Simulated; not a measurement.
A thermal frame of free sheet of monolayer 1T SnS2, cell Sn16S32, with vacuum along z, from MD with PBE at 540 K. All values below come from PBE (plane waves, PAW).

| Quantity | Value |
|---|---|
| plane-wave cutoff | 420 eV |
| k-points | Γ only |
| Fermi-Dirac width | 0.050 eV |
| spin | not polarised; no spin-orbit coupling |

A check of the k-sampling: on the last frame of the same run a denser mesh moved the PBE forces by 0.028 eV/Å rms and the free energy by -22 meV/atom.

```xyz
48
Lattice="14.8046 0.0000 0.0000 -7.4023 12.8211 0.0000 0.0000 0.0000 15.9568" Properties=species:S:1:pos:R:3:forces:R:3 pbc="T T T"
S     0.1034    2.1258    9.2216  -0.181  -0.026  -0.430
S     1.8595    1.0166    6.3369   0.511  -0.351   0.184
Sn    0.1706   -0.2222    7.7379  -0.492   0.253  -0.166
S    -1.5301    5.1011    9.3026  -0.970   0.495  -0.681
S    -0.0081    4.3319    6.0749   0.753  -0.167  -0.113
Sn   -1.6874    3.2321    7.4967  -0.491  -1.205   0.457
S    -3.4723    8.4213    9.5807  -0.150  -0.298  -0.732
S    -1.7937    7.5388    6.3366  -0.320  -0.225   0.659
Sn   -3.6057    6.2554    7.9139   0.225   0.034  -0.117
S    -5.5920   11.4924    9.4489   0.465   0.382  -0.624
S    -3.4820   10.7304    6.4923  -0.651  -0.422   0.594
Sn   -5.3468    9.3165    8.1002  -0.077   1.147  -0.305
S     3.7843    2.4082    9.2666  -0.260  -1.476   0.588
S     5.6082    1.0702    6.3677  -0.116  -0.079   0.512
Sn    3.7869    0.0821    8.0179   0.079  -0.165  -0.765
S     1.8554    5.3546    9.2310  -0.251  -0.051   0.075
S     3.7578    4.2808    6.3201  -1.012   0.565  -0.440
Sn    1.8764    3.1269    7.8365   0.244   0.698  -0.525
S     0.0211    8.6440    9.4015  -0.403  -0.876   0.862
S     1.8554    7.6399    6.6128   0.236   0.085  -0.732
Sn   -0.0045    6.2749    7.6566   0.392   0.670   0.450
S    -1.8345   11.8731    9.4126   0.124  -0.240   0.772
S     0.1888   10.8897    6.5920  -0.305  -1.199  -0.129
Sn   -1.7541    9.6045    8.0013  -0.066   0.666  -0.659
S     7.5254    2.2728    9.1582  -0.343  -0.504   0.667
S     9.2922    0.9096    6.2612   0.315   0.379   0.984
Sn    7.5716   -0.0505    8.1102   0.052   0.800   0.029
S     5.4698    5.0964    9.3904   0.549   0.621  -0.190
S     7.5802    4.5325    6.3966  -0.214  -0.820  -0.030
Sn    5.5324    3.2490    7.6272   1.167   0.047  -0.053
S     3.8722    8.5567    9.6570  -0.528  -0.299   0.165
S     5.6047    7.4703    6.7813   0.418   0.311  -0.831
Sn    3.6836    6.5183    7.9430   0.303  -0.980   0.639
S     1.9829   11.7604    9.7418  -0.198   0.495  -0.829
S     3.7584   10.6327    6.7596   0.150  -0.435  -0.003
Sn    1.8805    9.6862    8.2472   0.888   0.840  -0.414
S    11.2592    2.1832    9.1964   0.237  -0.058   0.036
S    13.0459    0.9053    6.2125   0.204   0.577   0.224
Sn   11.2714    0.0655    7.8207  -0.196  -0.586   0.143
S     9.4322    5.1486    9.4087   0.325   0.195  -0.092
S    11.1450    4.2379    6.1496   0.188   0.239   0.822
Sn    9.4080    3.0296    7.7580  -0.374   0.762  -1.028
S     7.6078    8.2633    9.7038   0.102   0.717  -0.078
S     9.2263    7.4135    6.4818   0.619   0.228   0.494
Sn    7.5241    6.3236    8.1323  -0.761  -0.901   0.062
S     5.8273   12.0736    9.4121  -0.530  -0.935   0.177
S     7.1943   10.4133    6.4123   0.828   0.154   0.915
Sn    5.7653    9.5126    8.3367  -0.485   0.938  -0.545
```

```yaml
free energy on this k-sampling (the code's own zero, frozen cores included): -125267.0 eV
rms_force_component: 0.547 eV/Å
largest_force: 1.61 eV/Å on atom 13
Kohn-Sham gap at the supercell's Γ point: 1.11 eV
```
